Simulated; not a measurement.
Consider RbBr in the rock salt structure (space group Fm-3m, No. 225; a = 7.018 Å).

Structures relaxed with PBE (plane waves to 420 eV, PAW, scalar-relativistic without spin-orbit coupling).

Base:

Simulated powder pattern, Co Kα, λ = 1.79026 Å (kinematic, ideal powder, no thermal factors, no anomalous dispersion; the 8 strongest lines at most, above 2 %, up to 2θ = 90°):

```json
[
 {"2θ (°)": "29.56", "I/Imax (%)": "100", "hkl": "(200)"},
 {"2θ (°)": "42.30", "I/Imax (%)": "76", "hkl": "(220)"},
 {"2θ (°)": "52.44", "I/Imax (%)": "27", "hkl": "(222)"},
 {"2θ (°)": "61.36", "I/Imax (%)": "13", "hkl": "(400)"},
 {"2θ (°)": "69.56", "I/Imax (%)": "35", "hkl": "(420)"},
 {"2θ (°)": "77.35", "I/Imax (%)": "26", "hkl": "(422)"}
]
```

The change: an isotropic linear strain of +2.00 %, atoms relaxed at fixed cell.

Problem. How do the reflections move or split?

Solution. 
Simulated powder pattern, Co Kα, λ = 1.79026 Å (kinematic, ideal powder, no thermal factors, no anomalous dispersion; the 8 strongest lines at most, above 2 %, up to 2θ = 90°):

```tsv
2θ (°)	I/Imax (%)	hkl
28.97	100	(200)
41.43	77	(220)
51.34	27	(222)
60.03	13	(400)
68.01	36	(420)
75.56	27	(422)
```

The indices refer to the base's conventional cell; one index is shown for lines that coincide.

Whether these cells are dynamically stable was not tested.

The program is a code for electronic structure.
